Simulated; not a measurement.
Step 2 of the relaxation of Al on the Ti site in hcp Ti, charge 0: positions (Å) and forces (eV/Å). These are PBE, PAW (plane waves to 420 eV) values and carry that method's errors. 4×4×4 shifted k-points, no spin polarisation. The relaxation began from host sites. No random moves were made, so the site's symmetry is held.

```
48
Lattice="8.8159 0.0000 0.0000 0.0000 10.1797 0.0000 0.0000 0.0000 9.3031" Properties=species:S:1:pos:R:3:forces:R:3 pbc="T T T"
Al     0.0000     1.6896     1.1629    0.0000   -0.0085    0.0000
Ti     0.0000     3.3452     3.4799    0.0000    0.0847    0.0307
Ti     1.4390     0.8645     3.4782    0.0283   -0.0487    0.0418
Ti     1.4773     4.1529     1.1629   -0.0210    0.3136    0.0000
Ti     0.0000     1.6912     5.8144    0.0000    0.0007    0.0000
Ti     0.0000     3.3452     8.1489    0.0000    0.0847   -0.0307
Ti     1.4390     0.8645     8.1506    0.0283   -0.0487   -0.0418
Ti     1.4529     4.2200     5.8144    0.0091    0.0410    0.0000
Ti     0.0000     6.7329     1.1629    0.0000    0.1132    0.0000
Ti     0.0000     8.4119     3.5223    0.0000    0.1534   -0.1458
Ti     1.4730     5.8961     3.4859   -0.0270    0.0597   -0.0045
Ti     1.3939     9.3576     1.1629    0.2943   -0.1261    0.0000
Ti     0.0000     6.7495     5.8144    0.0000   -0.0124    0.0000
Ti     0.0000     8.4119     8.1065    0.0000    0.1534    0.1458
Ti     1.4730     5.8961     8.1430   -0.0270    0.0597    0.0045
Ti     1.4618     9.3455     5.8144    0.0490   -0.0153    0.0000
Ti     2.8788     1.7485     1.1629    0.2721   -0.1793    0.0000
Ti     2.9771     3.4318     3.5276   -0.1523   -0.1032   -0.1322
Ti     4.4080     0.8755     3.4753    0.0000   -0.0907    0.0136
Ti     4.4080     4.2709     1.1629    0.0000   -0.0745    0.0000
Ti     2.9294     1.6944     5.8144    0.1066   -0.0313    0.0000
Ti     2.9771     3.4318     8.1012   -0.1523   -0.1032    0.1322
Ti     4.4080     0.8755     8.1535    0.0000   -0.0907   -0.0136
Ti     4.4080     4.2656     5.8144    0.0000    0.1147    0.0000
Ti     2.9311     6.7940     1.1629   -0.0026   -0.0144    0.0000
Ti     2.9189     8.5005     3.4817    0.0425    0.0161   -0.0134
Ti     4.4080     5.9765     3.4961    0.0000    0.0154   -0.0169
Ti     4.4080     9.3589     1.1629    0.0000   -0.0414    0.0000
Ti     2.9252     6.7952     5.8144   -0.0471    0.0101    0.0000
Ti     2.9189     8.5005     8.1471    0.0425    0.0161    0.0134
Ti     4.4080     5.9765     8.1327    0.0000    0.0154    0.0169
Ti     4.4080     9.3489     5.8144    0.0000   -0.1095    0.0000
Ti     5.9371     1.7485     1.1629   -0.2721   -0.1793    0.0000
Ti     5.8388     3.4318     3.5276    0.1523   -0.1032   -0.1322
Ti     7.3769     0.8645     3.4782   -0.0283   -0.0487    0.0418
Ti     7.3386     4.1529     1.1629    0.0210    0.3136    0.0000
Ti     5.8866     1.6944     5.8144   -0.1066   -0.0313    0.0000
Ti     5.8388     3.4318     8.1012    0.1523   -0.1032    0.1322
Ti     7.3769     0.8645     8.1506   -0.0283   -0.0487   -0.0418
Ti     7.3630     4.2200     5.8144   -0.0091    0.0410    0.0000
Ti     5.8849     6.7940     1.1629    0.0026   -0.0144    0.0000
Ti     5.8970     8.5005     3.4817   -0.0425    0.0161   -0.0134
Ti     7.3429     5.8961     3.4859    0.0270    0.0597   -0.0045
Ti     7.4220     9.3576     1.1629   -0.2943   -0.1261    0.0000
Ti     5.8908     6.7952     5.8144    0.0471    0.0101    0.0000
Ti     5.8970     8.5005     8.1471   -0.0425    0.0161    0.0134
Ti     7.3429     5.8961     8.1430    0.0270    0.0597    0.0045
Ti     7.3541     9.3455     5.8144   -0.0490   -0.0153    0.0000
```

The cell's energy here lies 0.079 eV above the relaxed end, reached after 4 steps.
